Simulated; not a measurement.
We consider fluorite HgF2, described by r²SCAN (plane waves, PAW).

Settings: plane-wave cutoff 500 eV, 10×10×10 k mesh, gaussian smearing 0.02 eV, scalar-relativistic PAW data made under PBE.

Cell (relaxed at this level):

```xyz
3
Lattice="0.0000 2.7737 2.7737 2.7737 0.0000 2.7737 2.7737 2.7737 0.0000" Properties=species:S:1:pos:R:3 pbc="T T T"
Hg     0.0000     0.0000     0.0000
F      1.3868     1.3868     1.3868
F      4.1605     4.1605     4.1605
```

Give the computed band gap.


- band gap = 1.50 eV (on the SCF k mesh)

Spin–orbit coupling is not included.

Computing time: very roughly 24 core-seconds.
